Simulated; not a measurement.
Defect calculation: F_O in rock-salt CaO

Calculation: PBE, PAW (plane waves to 420 eV). The supercell holds 64 host sites (2×2×2 repeats of the unit cell), with a 2×2×2 shifted k-point sampling for the final energies. Site at the start: the O site. Charged cells carry a point-charge image correction with potential alignment at far atoms. Dielectric constants: PBE linear response of the host. Host gap at this level: 3.66 eV. These values are not converged in cell size to better than tenths of an eV. PBE underestimates the host's gap, which shifts levels and can delocalise carriers. Spin–orbit coupling is left out. Each state is the lowest found from its start.

Formation energies E_f are given with the Fermi level at the valence-band maximum. Chemical conditions: Ca-rich (Δμ(O) = -5.89 eV, Δμ(F) = -5.88 eV, bounded by fluorite; only phases computed here count, gases as isolated molecules at 0 K); O-rich (Δμ(O) = 0.00 eV, Δμ(F) = -2.93 eV, bounded by fluorite; only phases computed here count, gases as isolated molecules at 0 K). Reference phases: F: F2 molecule in a box, O: O2 molecule in a box.

```
charge         moment (μB)  point group  largest move off a lattice site (Å)  image correction with alignment (eV)  E_f, Ca-rich (eV)  E_f, O-rich (eV)
------  ------------------  -----------  -----------------------------------  ------------------------------------  -----------------  ----------------
+1      not spin-polarised           Oh                                 0.10                                  0.13              -2.70              0.25
0*                     1.0            –                                 0.10                                     –                  –                 –
−1*     not spin-polarised            –                                 0.10                                     –                  –                 –
```

* At this level the carrier isn't localised at the defect: at charge 0 electrons occupy the conduction band; at charge −1 electrons occupy the conduction band. Such a state is shallow or no state of the defect, and this cell gives it no level.

Point groups are those of the whole cell at tolerances of 0.03 and 0.1 Å ("near" where only the looser one holds); none is given for unsettled states.

All states together cost about 60 core-minutes (a rough figure).
